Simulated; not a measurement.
Reference: SrTiO$_{3}$ (Pm-3m), PBEsol with spin-orbit coupling, rigid bands (plane waves, PAW); geometry: cell and atoms relaxed with PBEsol.

```
CELL_PARAMETERS angstrom
      3.89113     0.00000     0.00000
      0.00000     3.89113     0.00000
      0.00000     0.00000     3.89113
ATOMIC_POSITIONS crystal
  Sr 0.00000 0.00000 0.00000
  Ti 0.50000 0.50000 0.50000
  O  0.50000 0.00000 0.50000
  O  0.00000 0.50000 0.50000
  O  0.50000 0.50000 0.00000
```

The band gap is 1.84 eV and the electron conductivity mass is 0.65 mₑ. The hole conductivity mass is 1.86 mₑ and the Seebeck coefficient, n-type 1e19 cm⁻³ is -391 μV/K.

**Question.** Replace Ti by Hf on the same sites and relax, keeping the cubic symmetry. What happens?

**Answer.** SrHfO₃ (Pm-3m): volume per atom 11.8 to 13.8 Å³; band gap rises (1.84 eV to 3.64 eV); electron conductivity mass falls (0.65 mₑ to 0.53 mₑ); hole conductivity mass rises (1.86 mₑ to 2.1 mₑ); Seebeck coefficient, n-type 1e19 cm⁻³ falls in size (-391 μV/K to -281 μV/K).

Moves up to 5 % count as about the same. Masses are for dilute carriers at 300 K, harmonic means over directions unless an axis is named. Seebeck coefficients are for the stated density at 300 K, with one relaxation time for all states and whether or not that doping can be reached.

Formula and space group known from diffraction (Crystallography Open Database): SrHfO3 (Pm-3m). This cubic form is the high-temperature one; at room temperature SrHfO₃ is orthorhombic, with tilted octahedra.
